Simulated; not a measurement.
Where the default PAW files enter, the runs use the earlier of the program's two default sets.

Here is the system:

```xyz
6
Lattice="5.3493 0.0000 0.0000 2.6747 4.8075 0.0000 2.6747 0.0000 2.6747" Properties=species:S:1:pos:R:3 pbc="T T T"
Ti     0.0000     0.0000     0.0000
Ti     6.6866     2.4038     1.3373
O      6.6866     0.4120     1.3373
O      2.6747     2.8158     0.0000
O      5.3493     1.9918     0.0000
O      6.6866     4.3955     1.3373
```

Space group of this cell: I4_1/amd, anatase. The cell is taken as given; by r2SCAN its mean pressure is -1.1 GPa.

The current runs along the normal of the first two printed vectors, the (110) plane. All runs by the program, plane waves and PAW, without spin-orbit coupling; the base is r2SCAN.

```
run                                                      mean pressure (GPa)  gap (eV)  mid-gap κ (1/Å)
-------------------------------------------------------  -------------------  --------  ---------------
base                                                                    -1.1      2.53            0.277
all lengths scaled by 0.98                                              14.2      2.69            0.280
all lengths scaled by 1.02                                             -12.8      2.36            0.274
lda in place of r2scan                                                  -8.2       ___              ___
lengths across the current scaled by 0.98, ions clamped                  8.8      2.61            0.281
lengths across the current scaled by 1.02, ions clamped                 -9.3       ___              ___
lengths along the current scaled by 0.97, ions clamped                   6.0      2.60            0.276
lengths along the current scaled by 1.03, ions clamped                  -7.2      2.42            0.279
pbesol in place of r2scan                                               -2.7       ___              ___
```

Problem. What belongs in the gaps?

Solution. 
- lda in place of r2scan, gap (eV): 2.04
- lda in place of r2scan, mid-gap κ (1/Å): 0.240
- lengths across the current scaled by 1.02, ions clamped, gap (eV): 2.41
- lengths across the current scaled by 1.02, ions clamped, mid-gap κ (1/Å): 0.273
- pbesol in place of r2scan, gap (eV): 2.10
- pbesol in place of r2scan, mid-gap κ (1/Å): 0.245
